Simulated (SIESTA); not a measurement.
Input and output of a self-consistent single point for a (110) slab of Ta (cut from a parent of space group no. 229; 4 atoms in the cell) (SIESTA).

Method: GGA PBE, numerical atomic orbitals DZP, PseudoDojo PBE standard norm-conserving potentials (rewritten from UPF to PSML) (SIESTA).

```xyz
4
Lattice="2.8722 0.0000 0.0000 -3.8296 2.7079 0.0000 0.0000 0.0000 21.0353" Properties=species:S:1:pos:R:3 pbc="T T T"
Ta     0.0000     0.0000     7.0000
Ta     0.9574     1.3540     9.3451
Ta    -0.9574     2.7079    11.6902
Ta     0.9574     1.3540    14.0353
```

Reference input (self-consistent single point, DFT, GGA PBE, numerical atomic orbitals DZP, PseudoDojo PBE standard norm-conserving potentials (rewritten from UPF to PSML)): XC.functional = GGA; XC.authors = PBE; potentials = PseudoDojo PBE standard; PAO.BasisSize = DZP; PAO.EnergyShift = 0.01 Ry; MeshCutoff = 300 Ry; kgrid.MonkhorstPack = 9 9 1; OccupationFunction = MP; OccupationMPOrder = 0; ElectronicTemperature = 0.1 eV; MaxSCFIterations = 150; SCF.Mixer.Method = Pulay. This run's input differs from it in these lines:

```diff
@@ -29,4 +29,4 @@
 %block kgrid.MonkhorstPack
-    9   0   0  0.0
-    0   9   0  0.0
+   12   0   0  0.0
+    0  12   0  0.0
     0   0   1  0.0
```

The program printed (abridged):

```
        iscf     Eharris(eV)        E_KS(eV)     FreeEng(eV)     dDmax    Ef(eV) dHmax(eV)
   scf:    1    -7069.519135    -7074.584701    -7074.605615  0.784489 -2.523351  9.195367
   scf:    2    -7033.416554    -7067.144940    -7067.178553  0.263968 -2.326601 27.012017
   scf:    3    -7081.582115    -7078.533025    -7078.557978  0.117328 -2.633810  8.060107
   scf:    4    -7077.844227    -7078.817326    -7078.855828  0.184902 -3.644950  7.100972
   scf:    5    -7078.384417    -7078.604403    -7078.643286  0.003499 -3.654778  7.571205
   [... 9 lines left out ...]
   scf:   15    -7080.310570    -7080.310565    -7080.346083  0.000045 -3.471028  0.001115
   scf:   16    -7080.310577    -7080.310571    -7080.346083  0.000133 -3.471370  0.001531
   scf:   17    -7080.310568    -7080.310570    -7080.346083  0.000017 -3.471391  0.000352
   scf:   18    -7080.310570    -7080.310570    -7080.346083  0.000006 -3.471387  0.000148
SCF Convergence by DM+H criterion
max |DM_out - DM_in|         :     0.0000056392
max |H_out - H_in|      (eV) :     0.0001478551
SCF cycle converged after 18 iterations

Using DM_out to compute the final energy and forces

siesta: E_KS(eV) =            -7080.3106

siesta: E_KS - E_eggbox =     -7080.3106

siesta: Atomic forces (eV/Ang):
     1    0.000000    0.000000    0.647328
     2   -0.000000   -0.000000   -0.340779
     3    0.000000    0.000000    0.340779
     4   -0.000000    0.000000   -0.647327
   Tot    0.000000    0.000000    0.000000
   Max    0.647328
   Res    0.298653    sqrt( Sum f_i^2 / 3N )
   Max    0.647328    constrained

Stress tensor Voigt[x,y,z,yz,xz,xy] (kbar):       54.34       53.21       36.59       -0.00       -0.00       -1.04
(Free)E + p*V (eV/cell)    -7085.2523
   [... lines left out ...]
siesta: FreeEng =     -7080.346083
   [... lines left out ...]

siesta: Cell volume =        163.603938 Ang**3

siesta: Pressure (static):
siesta:                Solid            Molecule  Units
siesta:          -0.00032662         -0.00024329  Ry/Bohr**3
siesta:          -0.02998843         -0.02233788  eV/Ang**3
siesta:         -48.04676664        -35.78922870  kBar

siesta: Electric dipole (a.u.)  =   -0.000000   -0.000000   -0.000002
siesta: Electric dipole (Debye) =   -0.000000   -0.000000   -0.000004
```

The run converged in 18 iterations. Against the reference run the free energy drops by 1.6 meV/atom and the largest force goes from 0.608 to 0.647 eV/Å.

The starting cell has typed, rounded lattice constants, without a prior relaxation at this level. The slab is cut from that crystal, and its faces are unrelaxed. Its lattice was rescaled by up to half a per cent. Spin polarisation is off. Values carry the incompleteness of an atom-centred basis.

Cost on one core of a shared machine: roughly 30 s.
